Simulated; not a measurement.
A stack in vacuum: MoS2 (2×2) on SnS2 (√3×√3), twisted by 210.0° (SnS2 octahedral (1T); MoS2 trigonal-prismatic (1H); layers strained to one cell).

Level of theory: PBE+D3(BJ) (plane waves to 420 eV, PAW). Scalar-relativistic, without spin–orbit coupling; the runs are not spin-polarised. Its k-point mesh 6×6×1, Fermi–Dirac width 0.01 eV. A dipole correction is on.

Question: Predict its spacing, binding, gap and band alignment.

Answer: 
- gap between facing atomic planes: 3.20 Å
- step of the vacuum level across the stack (top less bottom): 0.00 eV
- in-plane strain of MoS2 against the same sheet relaxed alone: +0.6 %
- interaction energy of the frozen layers: -19.8 meV/Å²
- interaction energy without the D3 term at this geometry: +4.5 meV/Å²
- PBE gap over the mesh and listed points off it: 0.66 eV
- valence and conduction edges under the vacuum level of the lower face: 5.88 and 5.22 eV
- valence and conduction offsets, upper less lower, from the shift of the potential inside the sheets: +0.84 and +0.96 eV
- pair of offsets from the separate layers' vacuum levels: +0.82 and +0.94 eV
- alignment: type II (staggered)
